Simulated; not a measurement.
# Band edges of hexagonal-diamond Si (P6_3/mmc) under hydrostatic pressure

Cell and atoms are relaxed with PBEsol to each stress (compression positive); bands and masses by r2SCAN with spin-orbit coupling, rigid bands (plane waves, PAW).

Si is taken in the hexagonal space group P6₃/mmc (No. 194), Pearson symbol hP4. Cell: a = 3.8249 Å, b = 3.8249 Å, c = 6.3237 Å, α = 90.00°, β = 90.00°, γ = 120.00°. Si on 4f sees 4 Si at 2.348–2.365 Å (tetrahedral). (Neighbours: up to the widest gap in distance over summed covalent radii, below 1.35, at either atom.)

| stress (GPa) | ln(V/V₀) (%) | gap (eV) | mean mₑ* |
|---|---|---|---|
| -5.40 | 6.64 | 0.708 | 0.29 |
| -3.60 | 4.20 | 0.662 | 0.28 |
| -1.80 | 2.00 | 0.619 | 0.28 |
| 0 | 0 | 0.577 | 0.28 |
| 1.80 | -1.84 | 0.536 | 0.27 |
| 3.60 | -3.56 | 0.497 | 0.27 |
| 7.20 | -6.68 | 0.419 | 0.27 |
| 10.80 | -9.47 | 0.347 | 0.26 |

 Masses are conductivity masses at 300 K in electron masses, harmonic means over x, y and z.

Problem. Estimate the bulk modulus from the two loads next to zero.

Solution. B ≈ −Δp/Δln V = 3.60 GPa/3.84 % = 94 GPa (PBEsol), a mean over this interval.

Problem. How fast does the gap move on either side of zero load?

Solution. Under tension, (0.619 − 0.577) eV over -1.80 GPa = -23 meV/GPa, or about 2.1 eV per unit ln V; under compression, (0.536 − 0.577) eV over 1.80 GPa = -23 meV/GPa, or about 2.2 eV per unit ln V. The two slopes part by 0 meV/GPa; gaps are resolved to about 0.01 eV, which allows 11 meV/GPa, so these rows don't tell them apart.

Masses are those of dilute carriers in rigid bands with one relaxation time, without polarons. Third decimals of gaps are kept for the arithmetic. Every relaxation keeps the hexagonal-diamond phase (space group P6_3/mmc under this load), so a transition, a distortion that breaks the symmetry or fracture can't show.

Si (P6_3/mmc) is not the form stable at room temperature and pressure; it is a metastable, high-pressure, high- or low-temperature or hypothetical form.
